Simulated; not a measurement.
Consider Ge in the diamond structure (space group Fd-3m, No. 227; a = 5.7617 Å). Axes: x, y, z lie along the cube axes.

All numbers come from PBE (PAW; 420 eV plane waves; no SOC).

Before the change:

```
Quantity                            Value
-----------------------------  ----------
Shortest interatomic distance  4.715 bohr
Pressure                          0.0 GPa
Band gap                             zero
```

It is then changed as follows: uniaxial strain ε_zz = +0.50 %, all other strain components held at zero, atoms relaxed at fixed cell.

Task: Estimate the effect on the shortest interatomic distance.

Result: The shortest interatomic distance grows by 0.008 bohr to 4.723 bohr.

Task: How does this affect the energy relative to the base?

Result: The energy stays essentially unchanged.

Task: What does the calculation give for the pressure after the change?

Result: The pressure (mean of the normal stresses, compression positive) goes from zero to -0.3 GPa.

Task: Estimate the effect on the band gap.

Result: The band gap remains zero.

Whether these cells are dynamically stable was not tested. The zero or small gap of Ge can change with the level of theory.
